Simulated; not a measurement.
Starting structure for the (210) surface of bcc W in its 1x1 cell, outermost plane spacing 0.71 Å in the ideal cut.

```
CELL_PARAMETERS angstrom
      3.18429     0.00000     0.00000
      0.00000     7.12029     0.00000
      0.00000     0.00000    26.00000
ATOMIC_POSITIONS crystal
  W  0.50000 0.30000 0.30830
  W  0.00000 0.60000 0.33569
  W  0.50000 0.90000 0.36307
  W  0.00000 0.20000 0.39046
  W  0.50000 0.50000 0.41784
  W  0.00000 0.80000 0.44523
  W  0.50000 0.10000 0.47261
  W  0.00000 0.40000 0.50000
  W  0.50000 0.70000 0.52739
  W  0.00000 0.00000 0.55477
  W  0.50000 0.30000 0.58216
  W  0.00000 0.60000 0.60954
  W  0.50000 0.90000 0.63693
  W  0.00000 0.20000 0.66431
  W  0.50000 0.50000 0.69170
```

The numbers are results of PBE (plane waves to 420 eV, PAW), not measurements.

Model: 15-atom slab, 10.0 Å thick at the start (thin: gaps and levels are the slab's own), 12x6x1 mesh, Fermi-Dirac 0.1 eV, dipole correction, all atoms relaxed; start symmetry kept, larger cells not searched; no spin, no spin-orbit, no U.

Q: Which atoms move most when this structure relaxes, how far, and what energy is gained?

A: the energy falls by 0.63 eV. Moves over a fifth of the largest (Å, atoms counted from 1):

```
atom    Δx     Δy     Δz
----  ----  -----  -----
W1    0.00   0.09   0.20
W15   0.00  -0.09  -0.20
W2    0.00  -0.04   0.07
W14   0.00   0.04  -0.07
```

Path of the relaxation:

| step | E − E_final (eV) | largest force component (eV/Å) |
|---|---|---|
| 1 | 0.633 | 2.047 |
| 2 | 0.103 | 0.947 |
| 3 | 0.065 | 0.361 |
| 4 | 0.003 | 0.130 |
| 5 | 0.000 | 0.028 |
| 6 | 0.000 | 0.008 |
